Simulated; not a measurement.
A frame of ab initio MD of molten alumina (Al₅₄O₈₁), 150 fs into this leg, kinetic temperature 4024 K, at a set volume. The leg lasts 0.15 ps and starts with fresh velocities, so the frame isn't in equilibrium. It is a model cell: composition and starting density were chosen by hand, and all elements were melted together.

```yaml
crystal:
  lattice:
    - [11.57611, 0.00000, 0.00000]
    - [0.00000, 11.57611, 0.00000]
    - [0.00000, 0.00000, 11.57611]
  atoms:
    - { symbol: Al, position: [0.18912, 0.09926, 0.59557] }
    - { symbol: Al, position: [0.55738, 0.10759, 0.71181] }
    - { symbol: Al, position: [0.63075, 0.53140, 0.15261] }
    - { symbol: Al, position: [0.67204, 0.50874, 0.64893] }
    - { symbol: Al, position: [0.80358, 0.56079, 0.96569] }
    - { symbol: Al, position: [0.56599, 0.83716, 0.73285] }
    - { symbol: Al, position: [0.95773, 0.04179, 0.94670] }
    - { symbol: Al, position: [0.28530, 0.30958, 0.43595] }
    - { symbol: Al, position: [0.66440, 0.80087, 0.91699] }
    - { symbol: Al, position: [0.87727, 0.56848, 0.53658] }
    - { symbol: Al, position: [0.84387, 0.11864, 0.69005] }
    - { symbol: Al, position: [0.41573, 0.99831, 0.53621] }
    - { symbol: Al, position: [0.93534, 0.01349, 0.18999] }
    - { symbol: Al, position: [0.15660, 0.66712, 0.69947] }
    - { symbol: Al, position: [0.26001, 0.61928, 0.43902] }
    - { symbol: Al, position: [0.40124, 0.48726, 0.82445] }
    - { symbol: Al, position: [0.73723, 0.32269, 0.08399] }
    - { symbol: Al, position: [0.35223, 0.09664, 0.29309] }
    - { symbol: Al, position: [0.30077, 0.38119, 0.03042] }
    - { symbol: Al, position: [0.35377, 0.78766, 0.26292] }
    - { symbol: Al, position: [0.93178, 0.84869, 0.53471] }
    - { symbol: Al, position: [0.31851, 0.22585, 0.76573] }
    - { symbol: Al, position: [0.10676, 0.24676, 0.21496] }
    - { symbol: Al, position: [0.43147, 0.24537, 0.13498] }
    - { symbol: Al, position: [0.75855, 0.34415, 0.82677] }
    - { symbol: Al, position: [0.82766, 0.71774, 0.77130] }
    - { symbol: Al, position: [0.06592, 0.43702, 0.37711] }
    - { symbol: Al, position: [0.85358, 0.55494, 0.26191] }
    - { symbol: Al, position: [0.05741, 0.55321, 0.07736] }
    - { symbol: Al, position: [0.56421, 0.29773, 0.48563] }
    - { symbol: Al, position: [0.49063, 0.13779, 0.92633] }
    - { symbol: Al, position: [0.72375, 0.01372, 0.01582] }
    - { symbol: Al, position: [0.00006, 0.72342, 0.33321] }
    - { symbol: Al, position: [0.76759, 0.81814, 0.26862] }
    - { symbol: Al, position: [0.99716, 0.15803, 0.43856] }
    - { symbol: Al, position: [0.75073, 0.99980, 0.46166] }
    - { symbol: Al, position: [0.95287, 0.76377, 0.05611] }
    - { symbol: Al, position: [0.46965, 0.68127, 0.99180] }
    - { symbol: Al, position: [0.38865, 0.71966, 0.65015] }
    - { symbol: Al, position: [0.19212, 0.14456, 0.96873] }
    - { symbol: Al, position: [0.23129, 0.76660, 0.00664] }
    - { symbol: Al, position: [0.41027, 0.42835, 0.57452] }
    - { symbol: Al, position: [0.99265, 0.34811, 0.65694] }
    - { symbol: Al, position: [0.56612, 0.39560, 0.93048] }
    - { symbol: Al, position: [0.51818, 0.91925, 0.13377] }
    - { symbol: Al, position: [0.35710, 0.57857, 0.15870] }
    - { symbol: Al, position: [0.12873, 0.94404, 0.35660] }
    - { symbol: Al, position: [0.99555, 0.91962, 0.73761] }
    - { symbol: Al, position: [0.06956, 0.33434, 0.89751] }
    - { symbol: Al, position: [0.71358, 0.39859, 0.34668] }
    - { symbol: Al, position: [0.35047, 0.95471, 0.78417] }
    - { symbol: Al, position: [0.19992, 0.86242, 0.56122] }
    - { symbol: Al, position: [0.56656, 0.80467, 0.43710] }
    - { symbol: Al, position: [0.63786, 0.16721, 0.30326] }
    - { symbol: O, position: [0.78691, 0.61072, 0.66683] }
    - { symbol: O, position: [0.59729, 0.41580, 0.23549] }
    - { symbol: O, position: [0.70179, 0.10318, 0.61344] }
    - { symbol: O, position: [0.14962, 0.44863, 0.97275] }
    - { symbol: O, position: [0.18375, 0.23753, 0.83172] }
    - { symbol: O, position: [0.97918, 0.90104, 0.09508] }
    - { symbol: O, position: [0.42180, 0.33879, 0.45513] }
    - { symbol: O, position: [0.91450, 0.60382, 0.05351] }
    - { symbol: O, position: [0.86052, 0.08235, 0.06741] }
    - { symbol: O, position: [0.91168, 0.74305, 0.21013] }
    - { symbol: O, position: [0.39025, 0.57592, 0.50993] }
    - { symbol: O, position: [0.92127, 0.71423, 0.45734] }
    - { symbol: O, position: [0.53147, 0.81746, 0.98706] }
    - { symbol: O, position: [0.22470, 0.45805, 0.40035] }
    - { symbol: O, position: [0.65601, 0.44773, 0.50884] }
    - { symbol: O, position: [0.55206, 0.32032, 0.06273] }
    - { symbol: O, position: [0.10853, 0.71142, 0.10029] }
    - { symbol: O, position: [0.86235, 0.87641, 0.67717] }
    - { symbol: O, position: [0.32873, 0.63561, 0.30791] }
    - { symbol: O, position: [0.30338, 0.62237, 0.99294] }
    - { symbol: O, position: [0.52983, 0.42768, 0.69403] }
    - { symbol: O, position: [0.57332, 0.04432, 0.01421] }
    - { symbol: O, position: [0.85946, 0.94485, 0.31729] }
    - { symbol: O, position: [0.82705, 0.49040, 0.39384] }
    - { symbol: O, position: [0.09017, 0.40626, 0.22606] }
    - { symbol: O, position: [0.67973, 0.28528, 0.91795] }
    - { symbol: O, position: [0.52825, 0.94182, 0.51343] }
    - { symbol: O, position: [0.72771, 0.83491, 0.06055] }
    - { symbol: O, position: [0.24790, 0.19984, 0.31173] }
    - { symbol: O, position: [0.70149, 0.18938, 0.16807] }
    - { symbol: O, position: [0.71366, 0.81993, 0.39714] }
    - { symbol: O, position: [0.28671, 0.23249, 0.03768] }
    - { symbol: O, position: [0.74580, 0.68168, 0.88435] }
    - { symbol: O, position: [0.36537, 0.07898, 0.89637] }
    - { symbol: O, position: [0.04195, 0.85077, 0.43598] }
    - { symbol: O, position: [0.45982, 0.76893, 0.78063] }
    - { symbol: O, position: [0.02406, 0.19117, 0.70153] }
    - { symbol: O, position: [0.23727, 0.81681, 0.35732] }
    - { symbol: O, position: [0.07722, 0.27071, 0.37450] }
    - { symbol: O, position: [0.94498, 0.82456, 0.86469] }
    - { symbol: O, position: [0.61981, 0.08243, 0.40930] }
    - { symbol: O, position: [0.41720, 0.99429, 0.21886] }
    - { symbol: O, position: [0.06326, 0.23416, 0.05055] }
    - { symbol: O, position: [0.67932, 0.46532, 0.79961] }
    - { symbol: O, position: [0.23683, 0.22112, 0.53742] }
    - { symbol: O, position: [0.48949, 0.14943, 0.54294] }
    - { symbol: O, position: [0.91957, 0.05343, 0.49593] }
    - { symbol: O, position: [0.11981, 0.03837, 0.98969] }
    - { symbol: O, position: [0.49408, 0.97872, 0.79214] }
    - { symbol: O, position: [0.34327, 0.87141, 0.62080] }
    - { symbol: O, position: [0.02193, 0.59382, 0.28550] }
    - { symbol: O, position: [0.25645, 0.87807, 0.86728] }
    - { symbol: O, position: [0.72849, 0.63407, 0.22800] }
    - { symbol: O, position: [0.64147, 0.90128, 0.21533] }
    - { symbol: O, position: [0.81941, 0.29691, 0.70876] }
    - { symbol: O, position: [0.49004, 0.75157, 0.32827] }
    - { symbol: O, position: [0.68771, 0.47071, 0.02489] }
    - { symbol: O, position: [0.23825, 0.71518, 0.58269] }
    - { symbol: O, position: [0.39986, 0.35796, 0.88499] }
    - { symbol: O, position: [0.32803, 0.34836, 0.68152] }
    - { symbol: O, position: [0.99052, 0.43421, 0.53800] }
    - { symbol: O, position: [0.10394, 0.84913, 0.66365] }
    - { symbol: O, position: [0.87773, 0.41984, 0.87516] }
    - { symbol: O, position: [0.46232, 0.20777, 0.26503] }
    - { symbol: O, position: [0.58204, 0.73153, 0.60125] }
    - { symbol: O, position: [0.30042, 0.07776, 0.68719] }
    - { symbol: O, position: [0.52063, 0.21759, 0.78692] }
    - { symbol: O, position: [0.68262, 0.26425, 0.39145] }
    - { symbol: O, position: [0.49131, 0.64021, 0.13795] }
    - { symbol: O, position: [0.12169, 0.98754, 0.53189] }
    - { symbol: O, position: [0.82491, 0.07956, 0.86565] }
    - { symbol: O, position: [0.69378, 0.86280, 0.78271] }
    - { symbol: O, position: [0.50617, 0.55874, 0.92838] }
    - { symbol: O, position: [0.34306, 0.82556, 0.11108] }
    - { symbol: O, position: [0.05814, 0.40414, 0.78372] }
    - { symbol: O, position: [0.03626, 0.63450, 0.71843] }
    - { symbol: O, position: [0.06950, 0.04694, 0.28423] }
    - { symbol: O, position: [0.82787, 0.39994, 0.21177] }
    - { symbol: O, position: [0.33662, 0.01665, 0.42618] }
    - { symbol: O, position: [0.29857, 0.55858, 0.73988] }
    - { symbol: O, position: [0.37604, 0.42119, 0.14085] }
```

Level of theory: PBE, scalar-relativistic without spin-orbit coupling (plane waves to 420 eV, PAW). Sampling: the zone centre alone; Fermi-Dirac width 0.1 eV; no spin polarisation. One k-point is coarse where levels lie close to the Fermi energy, as here: forces can move by some tenths of an eV/Å on a denser mesh.

Problem. List the forces that the calculation returns.

Solution. 
```json
[
 {"atom": "Al1", "Fx": "-0.93", "Fy": "2.68", "Fz": "0.62"},
 {"atom": "Al2", "Fx": "2.09", "Fy": "-3.07", "Fz": "-6.48"},
 {"atom": "Al3", "Fx": "-2.08", "Fy": "3.14", "Fz": "2.59"},
 {"atom": "Al4", "Fx": "-3.66", "Fy": "-1.14", "Fz": "1.68"},
 {"atom": "Al5", "Fx": "-0.71", "Fy": "-3.62", "Fz": "-3.10"},
 {"atom": "Al6", "Fx": "0.83", "Fy": "2.35", "Fz": "-6.63"},
 {"atom": "Al7", "Fx": "1.28", "Fy": "-0.83", "Fz": "1.93"},
 {"atom": "Al8", "Fx": "-4.03", "Fy": "-0.84", "Fz": "-3.40"},
 {"atom": "Al9", "Fx": "0.93", "Fy": "1.43", "Fz": "3.82"},
 {"atom": "Al10", "Fx": "0.99", "Fy": "0.05", "Fz": "-1.28"},
 {"atom": "Al11", "Fx": "-0.53", "Fy": "2.68", "Fz": "1.44"},
 {"atom": "Al12", "Fx": "-4.98", "Fy": "5.28", "Fz": "3.96"},
 {"atom": "Al13", "Fx": "-0.38", "Fy": "-2.26", "Fz": "0.21"},
 {"atom": "Al14", "Fx": "10.10", "Fy": "1.00", "Fz": "0.59"},
 {"atom": "Al15", "Fx": "2.73", "Fy": "-2.13", "Fz": "0.37"},
 {"atom": "Al16", "Fx": "-0.37", "Fy": "3.21", "Fz": "-4.01"},
 {"atom": "Al17", "Fx": "-1.97", "Fy": "-1.70", "Fz": "2.07"},
 {"atom": "Al18", "Fx": "1.39", "Fy": "-0.09", "Fz": "3.21"},
 {"atom": "Al19", "Fx": "-4.32", "Fy": "1.12", "Fz": "-5.64"},
 {"atom": "Al20", "Fx": "1.47", "Fy": "0.19", "Fz": "0.88"},
 {"atom": "Al21", "Fx": "-0.52", "Fy": "-0.20", "Fz": "0.28"},
 {"atom": "Al22", "Fx": "1.05", "Fy": "0.39", "Fz": "-0.24"},
 {"atom": "Al23", "Fx": "1.04", "Fy": "1.86", "Fz": "-0.52"},
 {"atom": "Al24", "Fx": "1.02", "Fy": "4.01", "Fz": "-2.37"},
 {"atom": "Al25", "Fx": "4.12", "Fy": "2.71", "Fz": "-3.08"},
 {"atom": "Al26", "Fx": "3.21", "Fy": "3.54", "Fz": "-2.42"},
 {"atom": "Al27", "Fx": "0.88", "Fy": "-0.34", "Fz": "-0.89"},
 {"atom": "Al28", "Fx": "1.05", "Fy": "0.15", "Fz": "-2.04"},
 {"atom": "Al29", "Fx": "3.04", "Fy": "-1.76", "Fz": "0.91"},
 {"atom": "Al30", "Fx": "0.62", "Fy": "-2.17", "Fz": "1.72"},
 {"atom": "Al31", "Fx": "2.83", "Fy": "0.77", "Fz": "-0.62"},
 {"atom": "Al32", "Fx": "1.65", "Fy": "0.54", "Fz": "1.35"},
 {"atom": "Al33", "Fx": "0.13", "Fy": "4.60", "Fz": "-0.01"},
 {"atom": "Al34", "Fx": "0.72", "Fy": "0.18", "Fz": "-5.42"},
 {"atom": "Al35", "Fx": "2.36", "Fy": "0.90", "Fz": "-1.07"},
 {"atom": "Al36", "Fx": "-2.31", "Fy": "1.42", "Fz": "-1.58"},
 {"atom": "Al37", "Fx": "0.16", "Fy": "0.93", "Fz": "0.55"},
 {"atom": "Al38", "Fx": "-2.72", "Fy": "1.63", "Fz": "0.73"},
 {"atom": "Al39", "Fx": "2.09", "Fy": "-2.50", "Fz": "-0.53"},
 {"atom": "Al40", "Fx": "3.76", "Fy": "5.72", "Fz": "-3.16"},
 {"atom": "Al41", "Fx": "1.57", "Fy": "1.67", "Fz": "-0.34"},
 {"atom": "Al42", "Fx": "-0.30", "Fy": "3.67", "Fz": "4.18"},
 {"atom": "Al43", "Fx": "-0.41", "Fy": "-1.78", "Fz": "4.48"},
 {"atom": "Al44", "Fx": "0.64", "Fy": "0.93", "Fz": "-0.94"},
 {"atom": "Al45", "Fx": "-0.62", "Fy": "-0.30", "Fz": "-1.50"},
 {"atom": "Al46", "Fx": "-0.13", "Fy": "-1.34", "Fz": "1.39"},
 {"atom": "Al47", "Fx": "3.56", "Fy": "-3.00", "Fz": "3.22"},
 {"atom": "Al48", "Fx": "0.28", "Fy": "-1.68", "Fz": "3.64"},
 {"atom": "Al49", "Fx": "1.10", "Fy": "-2.00", "Fz": "4.96"},
 {"atom": "Al50", "Fx": "-0.20", "Fy": "2.70", "Fz": "-1.70"},
 {"atom": "Al51", "Fx": "-2.36", "Fy": "-0.03", "Fz": "1.13"},
 {"atom": "Al52", "Fx": "1.98", "Fy": "-0.44", "Fz": "-2.54"},
 {"atom": "Al53", "Fx": "0.84", "Fy": "0.76", "Fz": "3.44"},
 {"atom": "Al54", "Fx": "-1.77", "Fy": "-0.81", "Fz": "-7.91"},
 {"atom": "O55", "Fx": "1.70", "Fy": "-0.54", "Fz": "-2.72"},
 {"atom": "O56", "Fx": "1.51", "Fy": "0.46", "Fz": "2.69"},
 {"atom": "O57", "Fx": "1.72", "Fy": "-1.54", "Fz": "1.96"},
 {"atom": "O58", "Fx": "0.36", "Fy": "0.65", "Fz": "3.01"},
 {"atom": "O59", "Fx": "-0.07", "Fy": "-1.30", "Fz": "3.24"},
 {"atom": "O60", "Fx": "0.15", "Fy": "2.84", "Fz": "-0.27"},
 {"atom": "O61", "Fx": "3.42", "Fy": "1.46", "Fz": "-0.21"},
 {"atom": "O62", "Fx": "0.81", "Fy": "-0.04", "Fz": "-0.67"},
 {"atom": "O63", "Fx": "0.39", "Fy": "-0.81", "Fz": "1.05"},
 {"atom": "O64", "Fx": "-1.97", "Fy": "1.05", "Fz": "2.17"},
 {"atom": "O65", "Fx": "0.12", "Fy": "-0.36", "Fz": "2.44"},
 {"atom": "O66", "Fx": "-3.44", "Fy": "-4.59", "Fz": "3.94"},
 {"atom": "O67", "Fx": "-0.44", "Fy": "0.03", "Fz": "0.17"},
 {"atom": "O68", "Fx": "-1.87", "Fy": "0.01", "Fz": "1.93"},
 {"atom": "O69", "Fx": "-0.91", "Fy": "-1.59", "Fz": "-0.35"},
 {"atom": "O70", "Fx": "-3.28", "Fy": "-2.65", "Fz": "-0.02"},
 {"atom": "O71", "Fx": "-0.09", "Fy": "-1.30", "Fz": "-2.76"},
 {"atom": "O72", "Fx": "1.06", "Fy": "-0.85", "Fz": "-4.10"},
 {"atom": "O73", "Fx": "-1.49", "Fy": "-1.02", "Fz": "-4.73"},
 {"atom": "O74", "Fx": "0.98", "Fy": "1.19", "Fz": "1.81"},
 {"atom": "O75", "Fx": "-2.41", "Fy": "1.79", "Fz": "-2.29"},
 {"atom": "O76", "Fx": "0.39", "Fy": "-0.29", "Fz": "0.49"},
 {"atom": "O77", "Fx": "-0.54", "Fy": "1.33", "Fz": "-1.36"},
 {"atom": "O78", "Fx": "1.67", "Fy": "1.81", "Fz": "3.02"},
 {"atom": "O79", "Fx": "-0.20", "Fy": "-0.31", "Fz": "-2.41"},
 {"atom": "O80", "Fx": "-1.63", "Fy": "-3.83", "Fz": "5.14"},
 {"atom": "O81", "Fx": "9.79", "Fy": "-7.84", "Fz": "-1.06"},
 {"atom": "O82", "Fx": "2.45", "Fy": "2.11", "Fz": "-3.33"},
 {"atom": "O83", "Fx": "-0.75", "Fy": "1.56", "Fz": "-2.46"},
 {"atom": "O84", "Fx": "0.59", "Fy": "0.50", "Fz": "-0.16"},
 {"atom": "O85", "Fx": "-1.12", "Fy": "0.72", "Fz": "6.42"},
 {"atom": "O86", "Fx": "3.73", "Fy": "0.66", "Fz": "4.05"},
 {"atom": "O87", "Fx": "0.37", "Fy": "-3.45", "Fz": "2.41"},
 {"atom": "O88", "Fx": "-4.67", "Fy": "1.41", "Fz": "0.57"},
 {"atom": "O89", "Fx": "1.53", "Fy": "-1.13", "Fz": "-3.44"},
 {"atom": "O90", "Fx": "-5.33", "Fy": "-4.35", "Fz": "2.11"},
 {"atom": "O91", "Fx": "-1.46", "Fy": "-1.54", "Fz": "-3.20"},
 {"atom": "O92", "Fx": "-2.37", "Fy": "1.94", "Fz": "0.73"},
 {"atom": "O93", "Fx": "-3.89", "Fy": "-0.57", "Fz": "1.24"},
 {"atom": "O94", "Fx": "-0.21", "Fy": "-0.74", "Fz": "0.68"},
 {"atom": "O95", "Fx": "2.78", "Fy": "-5.48", "Fz": "1.27"},
 {"atom": "O96", "Fx": "0.62", "Fy": "-1.63", "Fz": "-2.02"},
 {"atom": "O97", "Fx": "0.40", "Fy": "0.64", "Fz": "0.31"},
 {"atom": "O98", "Fx": "-0.15", "Fy": "1.57", "Fz": "0.64"},
 {"atom": "O99", "Fx": "-1.99", "Fy": "-0.06", "Fz": "0.40"},
 {"atom": "O100", "Fx": "0.46", "Fy": "1.23", "Fz": "3.22"},
 {"atom": "O101", "Fx": "-3.93", "Fy": "-1.21", "Fz": "1.90"},
 {"atom": "O102", "Fx": "-6.73", "Fy": "-7.38", "Fz": "-0.32"},
 {"atom": "O103", "Fx": "5.08", "Fy": "0.84", "Fz": "-3.57"},
 {"atom": "O104", "Fx": "0.59", "Fy": "2.36", "Fz": "0.45"},
 {"atom": "O105", "Fx": "0.55", "Fy": "-5.45", "Fz": "0.90"},
 {"atom": "O106", "Fx": "-1.48", "Fy": "-3.28", "Fz": "1.91"},
 {"atom": "O107", "Fx": "-0.88", "Fy": "-0.62", "Fz": "-1.03"},
 {"atom": "O108", "Fx": "-0.07", "Fy": "0.76", "Fz": "0.04"},
 {"atom": "O109", "Fx": "2.66", "Fy": "-2.95", "Fz": "-4.55"},
 {"atom": "O110", "Fx": "-1.04", "Fy": "1.75", "Fz": "-0.52"},
 {"atom": "O111", "Fx": "1.55", "Fy": "1.74", "Fz": "0.53"},
 {"atom": "O112", "Fx": "-0.78", "Fy": "-2.77", "Fz": "-2.93"},
 {"atom": "O113", "Fx": "-0.52", "Fy": "-0.97", "Fz": "3.95"},
 {"atom": "O114", "Fx": "0.47", "Fy": "0.82", "Fz": "-1.49"},
 {"atom": "O115", "Fx": "-0.47", "Fy": "2.31", "Fz": "-2.28"},
 {"atom": "O116", "Fx": "-2.87", "Fy": "-1.51", "Fz": "3.63"},
 {"atom": "O117", "Fx": "0.49", "Fy": "2.41", "Fz": "4.24"},
 {"atom": "O118", "Fx": "1.79", "Fy": "-1.78", "Fz": "2.87"},
 {"atom": "O119", "Fx": "-1.74", "Fy": "0.84", "Fz": "-0.57"},
 {"atom": "O120", "Fx": "1.28", "Fy": "-0.77", "Fz": "1.45"},
 {"atom": "O121", "Fx": "-1.45", "Fy": "0.79", "Fz": "3.40"},
 {"atom": "O122", "Fx": "1.12", "Fy": "3.47", "Fz": "3.53"},
 {"atom": "O123", "Fx": "2.16", "Fy": "-1.63", "Fz": "-0.52"},
 {"atom": "O124", "Fx": "1.21", "Fy": "3.31", "Fz": "-2.08"},
 {"atom": "O125", "Fx": "0.64", "Fy": "-0.72", "Fz": "-1.58"},
 {"atom": "O126", "Fx": "2.37", "Fy": "-0.41", "Fz": "2.36"},
 {"atom": "O127", "Fx": "0.29", "Fy": "-4.02", "Fz": "-2.90"},
 {"atom": "O128", "Fx": "-1.02", "Fy": "-1.59", "Fz": "0.24"},
 {"atom": "O129", "Fx": "-1.34", "Fy": "2.67", "Fz": "-7.42"},
 {"atom": "O130", "Fx": "-12.10", "Fy": "-2.64", "Fz": "1.05"},
 {"atom": "O131", "Fx": "-2.73", "Fy": "4.03", "Fz": "-2.64"},
 {"atom": "O132", "Fx": "-0.79", "Fy": "0.22", "Fz": "-1.60"},
 {"atom": "O133", "Fx": "-4.47", "Fy": "0.96", "Fz": "-3.89"},
 {"atom": "O134", "Fx": "-0.60", "Fy": "3.59", "Fz": "-0.42"},
 {"atom": "O135", "Fx": "-0.11", "Fy": "1.54", "Fz": "2.32"}
]
```
(forces in eV/Å)
